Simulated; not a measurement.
# What x(Be) = 0.75, 4 atoms, Pmm2 does to Cd

Consider Cd in the hcp (Mg type) structure (space group P6_3/mmc, No. 194; a = 3.016 Å, c = 5.819 Å).

The other end (x = 1) is Be in the hcp (Mg type) structure (space group P6_3/mmc, No. 194): 7.91 Å³/atom, gap zero.

One thing is altered: a fraction x = 0.75 of the Cd sites is given to Be, ordered in a cell of 4 atoms (starting symmetry Pmm2) and fully relaxed.

Method: PBE, PAW, cutoff 420 eV, no spin-orbit coupling. Γ-centred 17×13×10 mesh, Fermi–Dirac width 0.05 eV, for the changed cell.

The volume per atom drops by 11.036 Å³, from 22.92 Å³ to 11.89 Å³ and the density drops by 3.27 g/cm³ (8.14 g/cm³ → 4.87 g/cm³). The shortest interatomic distance shrinks by 0.851 Å (3.016 Å → 2.165 Å) and the band gap stays zero. The mixing energy comes out as +0.38 eV/atom (to 0.01 eV only: unlike meshes or grids) and the deviation of the volume from the linear (Vegard-type) interpolation comes out as +1.9 %.

These are small ordered cells, not random alloys; other orderings at the same x differ. No phonon test of stability was made. Pure Be stays hcp on relaxing, with a smaller c/a than Cd. Under x(Be) = 0.75, 4 atoms, Pmm2 the cell changed shape so far that it is another structure.
